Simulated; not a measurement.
**Ti on a Ag site (surface) in a 3x3 cell of the 1x1 (111) surface of fcc Ag**

Computed with PBE (plane waves to 420 eV, PAW).

Slab: 36 atoms, 7.1 Å thick at the start (thin: gaps and levels are the slab's own); k 4x4x1, smearing 0.1 eV, dipole-corrected; 9 atoms held, the rest relaxed; symmetry of the start imposed; no spin, no spin-orbit, no U.

```
Item                                                                                  Result
----------------------------------------------------------------------------------  --------
formation energy against fcc Ag, hcp Ti                                              1.38 eV
work function of the top face                                                        4.46 eV
change of the work function                                                         0.015 eV
change of the step from the bottom to the top vacuum level, against the clean slab  0.015 eV
energy released by relaxation                                                       0.054 eV
inward move of the Ti atom                                                            0.12 Å
```
